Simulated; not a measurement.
**Response to strain in KCl**

The parent structure is KCl in the rock salt structure (space group Fm-3m, No. 225; a = 6.243 Å).

Strains are applied to the cell and any free atomic positions relax.

Level of theory: plane-wave PAW DFT at the PBEsol level (unnamed code 420 eV), no spin-orbit coupling.

```
isotropic strain (%)  band gap (eV)
--------------------  -------------
-3                             5.42
-2                             5.31
-1.5                           5.26
-1                             5.20
-0.5                           5.15
0                              5.10
1                                 ?
2                              4.92
2.5                            4.87
```

Question: Fit E_g = E₀ + Dε (ε in %) to the rows shown and predict the withheld row.

Answer: Least squares on the printed values gives E₀ = 5.11 eV, D = -98.8 meV per % of strain (largest residual 0.01 eV); this predicts 5.01 eV, and the run gives 5.01 eV, in agreement.

No phonon test of stability was made.
